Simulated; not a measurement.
Starting structure for the (11-20) surface of alpha Ga2O3 (a metastable polymorph) in its 1x1 cell (cut with top plane 4 Ga, bottom plane 4 Ga), relaxed from an ideal cut (the real face may reconstruct), outermost plane spacing 0.77 Å in the ideal cut (one of several cuts of this face), with 4 Ga a cell over the bulk's ratio.

```xyz
54
Lattice="5.3990 0.0000 0.0000 0.6608 7.3685 0.0000 0.0000 0.0000 29.0000" Properties=species:S:1:pos:R:3 pbc="T T T"
Ga     4.6817     4.7464     8.1777
Ga     4.3513     1.0622     8.1777
Ga     1.7084     6.3062     8.1777
Ga     1.3780     2.6220     8.1777
O      5.1764     6.6431     8.9443
O      1.2137     4.4095     8.9443
O      2.8647     1.8421     9.1735
O      0.1652     1.8421     9.7109
O      2.4769     6.6431     9.9400
O      3.9132     4.4095     9.9400
Ga     1.6519     1.0622    10.7066
Ga     1.9822     4.7464    10.7066
Ga     4.0775     2.6220    10.7066
Ga     4.4079     6.3062    10.7066
O      2.1465     2.9589    11.4732
O      3.5828     0.7253    11.4732
O      0.4956     5.5263    11.7024
O      3.1951     5.5263    12.2398
O      4.8460     2.9589    12.4690
O      0.8833     0.7253    12.4690
Ga     4.6817     4.7464    13.2355
Ga     4.3513     1.0622    13.2355
Ga     1.7084     6.3062    13.2355
Ga     1.3780     2.6220    13.2355
O      5.1764     6.6431    14.0021
O      1.2137     4.4095    14.0021
O      2.8647     1.8421    14.2313
O      0.1652     1.8421    14.7687
O      2.4769     6.6431    14.9979
O      3.9132     4.4095    14.9979
Ga     1.6519     1.0622    15.7645
Ga     1.9822     4.7464    15.7645
Ga     4.0775     2.6220    15.7645
Ga     4.4079     6.3062    15.7645
O      2.1465     2.9589    16.5310
O      3.5828     0.7253    16.5310
O      0.4956     5.5263    16.7602
O      3.1951     5.5263    17.2976
O      4.8460     2.9589    17.5268
O      0.8833     0.7253    17.5268
Ga     4.6817     4.7464    18.2934
Ga     4.3513     1.0622    18.2934
Ga     1.7084     6.3062    18.2934
Ga     1.3780     2.6220    18.2934
O      5.1764     6.6431    19.0600
O      1.2137     4.4095    19.0600
O      2.8647     1.8421    19.2891
O      0.1652     1.8421    19.8265
O      2.4769     6.6431    20.0557
O      3.9132     4.4095    20.0557
Ga     1.6519     1.0622    20.8223
Ga     1.9822     4.7464    20.8223
Ga     4.0775     2.6220    20.8223
Ga     4.4079     6.3062    20.8223
```

The numbers are results of PBE (plane waves to 420 eV, PAW), not measurements.

Model: 54-atom slab, Ga24O30, 12.6 Å thick at the start, 5x4x1 mesh, Fermi-Dirac 0.025 eV, dipole correction, all atoms relaxed; held to the start's symmetry, so lower structures may exist; no spin, no spin-orbit, no U.

Question: Which atoms move most when this structure relaxes, how far, and what energy is gained?

Answer: the energy falls by 1.27 eV; like top atoms buckled by 0.4 Å. Moves over a fifth of the largest (Å, atoms counted from 1):

| atom | Δx | Δy | Δz |
|---|---|---|---|
| Ga1 | -0.19 | 0.08 | -0.27 |
| Ga3 | 0.19 | -0.08 | -0.27 |
| Ga52 | -0.19 | 0.08 | 0.27 |
| Ga54 | 0.19 | -0.08 | 0.27 |
| O7 | 0.00 | 0.00 | -0.28 |
| O48 | 0.00 | 0.00 | 0.28 |
| Ga2 | 0.17 | 0.05 | 0.09 |
| Ga4 | -0.17 | -0.05 | 0.09 |
| Ga51 | 0.17 | 0.05 | -0.09 |
| Ga53 | -0.17 | -0.05 | -0.09 |
| O8 | 0.00 | 0.00 | 0.15 |
| O47 | 0.00 | 0.00 | -0.15 |
| O5 | -0.04 | 0.04 | -0.12 |
| O6 | 0.04 | -0.04 | -0.12 |
| O49 | -0.04 | 0.04 | 0.12 |
| O50 | 0.04 | -0.04 | 0.12 |
| Ga11 | 0.01 | -0.07 | 0.07 |
| Ga13 | -0.01 | 0.07 | 0.07 |
| Ga42 | 0.01 | -0.07 | -0.07 |
| Ga44 | -0.01 | 0.07 | -0.07 |
| Ga12 | 0.00 | 0.03 | -0.09 |
| Ga14 | 0.00 | -0.03 | -0.09 |
| Ga41 | 0.00 | 0.03 | 0.09 |
| Ga43 | 0.00 | -0.03 | 0.09 |

Path of the relaxation:

| step | E − E_final (eV) | largest force component (eV/Å) |
|---|---|---|
| 1 | 1.275 | 0.715 |
| 2 | 1.067 | 0.458 |
| 3 | 0.600 | 0.807 |
| 5 | 0.198 | 0.576 |
| 7 | 0.015 | 0.224 |
| 8 | 0.011 | 0.108 |
| 9 | 0.001 | 0.033 |
| 10 | 0.000 | 0.017 |
